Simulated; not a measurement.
Substrate model: C(111) 1x1 surface, 12 top atoms, 3 bilayers, bottom bilayer H-capped and fixed, every top atom capped by H; cell 7.5 x 8.7 Å; about 5 Å thick over the host's atoms, 36 atoms held. The numbers are results of PBE-D3(BJ) (plane waves to 420 eV, PAW), not measurements. Sampling: 2x1x1 k points. The slab states were run without spin polarisation. A thicker slab, a larger cell or a denser mesh can move such energies by a tenth of an eV or more. Energies are static: no zero-point or thermal part. Each state was relaxed from one prepared geometry.

End state of this step: GaCl3 exchanges a ligand with a surface C-H group and HCl forms. Atoms near the product:

```
atom     x (Å)  y (Å)   z (Å)
------  ------  -----  ------
H(15)    1.236  2.145   7.806
H(30)   -0.019  4.350   7.820
H(62)   -0.067  3.511  10.491
H(79)   -1.256  2.176   7.818
H(94)   -2.496  4.351   7.821
H(95)   -1.260  6.533   7.818
Ga(a0)   2.540  4.347   8.777
Cl(a1)  -1.213  4.146  10.477
Cl(a2)   2.014  2.676  10.134
Cl(a3)   3.029  5.964  10.147
```

### Question
What energy does it take to move HCl into the gas, one a cell, with the surface relaxed behind it, and what are its closest contacts before it leaves?

### Answer
0.36 eV. Its closest contacts to the rest of the cell: H(62)...Cl(a2) 2.27 Å, H(62)...H(30) 2.80 Å, Cl(a1)...H(30) 2.92 Å.

Here GaCl3 is the monomer.
